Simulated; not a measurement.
Start of a relaxation of (CdS)6/(HgSe)6 zinc blende (001) superlattice on CdS (CdS held in this type, which need not be the stable form):

```
CELL_PARAMETERS angstrom
      4.19022     0.00000     0.00000
      0.00000     4.19022     0.00000
      0.00000     0.00000    37.28139
ATOMIC_POSITIONS crystal
  Cd 0.00000 0.00000 0.00000
  S  0.50000 0.00000 0.03973
  Cd 0.50000 0.50000 0.07947
  S  0.00000 0.50000 0.11920
  Cd 0.00000 0.00000 0.15893
  S  0.50000 0.00000 0.19867
  Cd 0.50000 0.50000 0.23840
  S  0.00000 0.50000 0.27813
  Cd 0.00000 0.00000 0.31787
  S  0.50000 0.00000 0.35760
  Cd 0.50000 0.50000 0.39733
  S  0.00000 0.50000 0.43707
  Hg 0.00000 0.00000 0.47874
  Se 0.50000 0.00000 0.52234
  Hg 0.50000 0.50000 0.56593
  Se 0.00000 0.50000 0.60953
  Hg 0.00000 0.00000 0.65313
  Se 0.50000 0.00000 0.69673
  Hg 0.50000 0.50000 0.74033
  Se 0.00000 0.50000 0.78393
  Hg 0.00000 0.00000 0.82753
  Se 0.50000 0.00000 0.87113
  Hg 0.50000 0.50000 0.91473
  Se 0.00000 0.50000 0.95833
```

Computed with PBE (plane waves to 420 eV, PAW). No spin–orbit coupling. Its k-point mesh 7×7×1, Fermi–Dirac width 0.01 eV.

Held fixed: cell quantities a, b, angles; free forces relaxed under 0.02 eV/Å.

Task: What does it relax into, and how much energy is released?

Result: The energy falls by 0.099 eV, and the end has space group Pmm2, which the start had and the run cannot lower.

```
CELL_PARAMETERS angstrom
      4.19022     0.00000     0.00000
      0.00000     4.19022     0.00000
      0.00000     0.00000    37.97608
ATOMIC_POSITIONS crystal
  Cd 0.00000 0.00000 0.00437
  S  0.50000 0.00000 0.04350
  Cd 0.50000 0.50000 0.08268
  S  0.00000 0.50000 0.12169
  Cd 0.00000 0.00000 0.16077
  S  0.50000 0.00000 0.19978
  Cd 0.50000 0.50000 0.23884
  S  0.00000 0.50000 0.27786
  Cd 0.00000 0.00000 0.31691
  S  0.50000 0.00000 0.35596
  Cd 0.50000 0.50000 0.39502
  S  0.00000 0.50000 0.43409
  Hg 0.00000 0.00000 0.47433
  Se 0.50000 0.00000 0.51860
  Hg 0.50000 0.50000 0.56273
  Se 0.00000 0.50000 0.60707
  Hg 0.00000 0.00000 0.65131
  Se 0.50000 0.00000 0.69563
  Hg 0.50000 0.50000 0.73994
  Se 0.00000 0.50000 0.78420
  Hg 0.00000 0.00000 0.82856
  Se 0.50000 0.00000 0.87275
  Hg 0.50000 0.50000 0.91706
  Se 0.00000 0.50000 0.96117
```
